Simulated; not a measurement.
Start of a relaxation of germanene on germanene on germanene (facing atoms over hollows or bridges; germanene a predicted or substrate-bound sheet, here free):

```yaml
crystal:
  lattice:
    - [4.02076, 0.00000, 0.00000]
    - [-2.01038, 3.48208, 0.00000]
    - [0.00000, 0.00000, 26.74000]
  atoms:
    - { symbol: Ge, position: [0.33333, 0.66667, 0.33657] }
    - { symbol: Ge, position: [0.66667, 0.33333, 0.36200] }
    - { symbol: Ge, position: [0.00000, 0.00000, 0.48728] }
    - { symbol: Ge, position: [0.66667, 0.33333, 0.51272] }
    - { symbol: Ge, position: [0.33333, 0.66667, 0.63800] }
    - { symbol: Ge, position: [0.66667, 0.33333, 0.66343] }
```

Level of theory: PBE+D3(BJ) (plane waves to 420 eV, PAW). Scalar-relativistic, without spin–orbit coupling. Its k-point mesh 12×12×1, Fermi–Dirac width 0.05 eV. A dipole correction is on.

Held fixed: the whole cell; free forces relaxed under 0.012 eV/Å.

Question: What does it relax into, and how much energy is released?

Answer: The energy falls by 0.410 eV, and the end has space group P3m1, which the start had and the run cannot lower; the largest move of an atom within the cell is 0.792 Å (Ge2).

```yaml
crystal:
  lattice:
    - [4.02076, 0.00000, 0.00000]
    - [-2.01038, 3.48208, 0.00000]
    - [0.00000, 0.00000, 26.74000]
  atoms:
    - { symbol: Ge, position: [0.33333, 0.66667, 0.36136] }
    - { symbol: Ge, position: [0.66667, 0.33333, 0.39164] }
    - { symbol: Ge, position: [0.00000, 0.00000, 0.48251] }
    - { symbol: Ge, position: [0.66667, 0.33333, 0.51728] }
    - { symbol: Ge, position: [0.33333, 0.66667, 0.60849] }
    - { symbol: Ge, position: [0.66667, 0.33333, 0.63872] }
```
